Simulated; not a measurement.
# A computed series for NaCl: response to strain

Base system: NaCl in the rock salt structure (space group Fm-3m, No. 225; a = 5.696 Å). Axes: x, y, z lie along the cube axes.

Strains are applied to the cell and any free atomic positions relax; under biaxial strain the out-of-plane vector relaxes too.

Method: PBE (PAW; 420 eV plane waves; no spin-orbit coupling).

Notes on the quantities. energy relative to the base: free energy F.

```tsv
variant	out-of-plane strain	band gap	shortest interatomic distance	electron mass	energy relative to the base
base	–	5.00 eV	2.848 Å	0.40 mₑ (at Γ)	0 meV/atom
biaxial strain −2.50 %, plane normal [111], relaxed out of plane	+1.92 %	5.04 eV	2.819 Å	0.39 mₑ out of plane, 0.41 mₑ in plane (at Γ)	+4.2 meV/atom
biaxial strain −1.25 %, plane normal [111], relaxed out of plane	+0.97 %	5.02 eV	2.833 Å	0.40 mₑ (at Γ)	+1.0 meV/atom
biaxial strain −0.83 %, plane normal [111], relaxed out of plane	___	5.01 eV	2.838 Å	0.40 mₑ (at Γ)	+0.4 meV/atom
biaxial strain −0.42 %, plane normal [111], relaxed out of plane	___	5.01 eV	___	0.40 mₑ (at Γ)	+0.1 meV/atom
biaxial strain +0.42 %, plane normal [111], relaxed out of plane	-0.31 %	4.96 eV	2.853 Å	0.40 mₑ (at Γ)	+0.1 meV/atom
biaxial strain +0.83 %, plane normal [111], relaxed out of plane	-0.63 %	4.92 eV	2.858 Å	0.40 mₑ (at Γ)	+0.4 meV/atom
biaxial strain +1.25 %, plane normal [111], relaxed out of plane	-0.95 %	4.89 eV	2.863 Å	0.40 mₑ (at Γ)	+0.9 meV/atom
biaxial strain +2.08 %, plane normal [111], relaxed out of plane	-1.60 %	4.82 eV	2.873 Å	0.41 mₑ (at Γ)	+2.6 meV/atom
biaxial strain +2.50 %, plane normal [111], relaxed out of plane	-1.92 %	4.78 eV	2.878 Å	0.41 mₑ (at Γ)	+3.7 meV/atom
```

Question: Complete the table.

Answer: 
- biaxial strain −0.83 %, plane normal [111], relaxed out of plane, out-of-plane strain: +0.65 %
- biaxial strain −0.42 %, plane normal [111], relaxed out of plane, out-of-plane strain: +0.33 %
- biaxial strain −0.42 %, plane normal [111], relaxed out of plane, shortest interatomic distance: 2.843 Å

Effective masses come from finite differences of ±0.01 Å⁻¹. No phonon test of stability was made.
